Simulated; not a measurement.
# Al on the (0001) surface of wurtzite GaN (2x2 N adatom at H3; a constructed slab, bottom: 3 H on 4 bottom sites), one in a cell of 36 Å², started at the site 'top N'

Host crystal: wurtzite GaN, with a band gap (PBE, scalar-relativistic without spin-orbit coupling).

These are PBE (plane waves to 420 eV, PAW) values and carry that method's errors.

Set-up: 45 atoms, 13.4 Å thick at the start with caps and adatoms under the adsorbate (thin: gaps and levels are the slab's own); mesh 4x4x1; 0.01 eV smearing; dipole correction on; 23 atoms held, the rest relaxed; symmetry of the start imposed; spin-polarised, ending with about 0.1 μB a cell, a value that depends on the mesh; orders that need a larger cell were not tried, no spin-orbit, no U, no dispersion correction. The slab shows no gap over 0.04 eV on its mesh. At the end it is bonded to N. In PBE it is, or lies within 0.03 eV of, the lowest of the starts that converged.

- adsorption energy against an atom of fcc Al: 0.000 eV
- change of the step from the bottom to the top vacuum level, against the clean slab: -0.87 eV
- energy released by relaxation: 0.47 eV
- height of the binding atom over the mean of the host atoms within 0.3 Å of the top one: 1.824 Å
- nearest host atoms of the binding atom: N at 1.82 Å, Ga at 3.52 Å, Ga at 3.52 Å
- largest move of a host atom: 0.34 Å
- caution: the clean host was not checked against rearrangement in a larger or rattled cell

A negative adsorption energy means that the adsorbate is more stable on the surface than in its reference.
